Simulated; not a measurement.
The starting structures come from a database of crystals and need not be the phases stable at ambient conditions.

The decay constant κ of evanescent states in the gap governs leakage through a thin film.

Here is the system:

```
LiNbO3
1.0
    5.17915     0.00000     0.00000
    2.58958     4.48528     0.00000
    2.58958     1.49509     4.74904
Li Nb O
2 2 6
Direct
  0.63781   0.63781   0.08657
  0.36219   0.36219   0.91343
  0.85560   0.85560   0.43319
  0.14440   0.14440   0.56681
  0.78391   0.43784   0.73241
  0.21609   0.56216   0.26759
  0.43784   0.04584   0.73241
  0.56216   0.95416   0.26759
  0.04584   0.78391   0.73241
  0.95416   0.21609   0.26759
```

The cell is strained (all lengths scaled by 0.98); by r2SCAN it stands under a pressure of 2.5 GPa.

Transport runs along the normal of the first two printed cell vectors, the (001) plane of the conventional cell.

The gap is the functional's own, uncorrected, and κ follows it; spin-orbit coupling is left out. Mid-gap means the computed energy nearest the middle.

**Question.** Predict the band gap and the smallest decay constant κ at mid-gap from the program with r2SCAN.

**Answer.** Gap 4.51 eV on a 8×8×8 mesh; κ = 0.503 1/Å, at the zone centre.
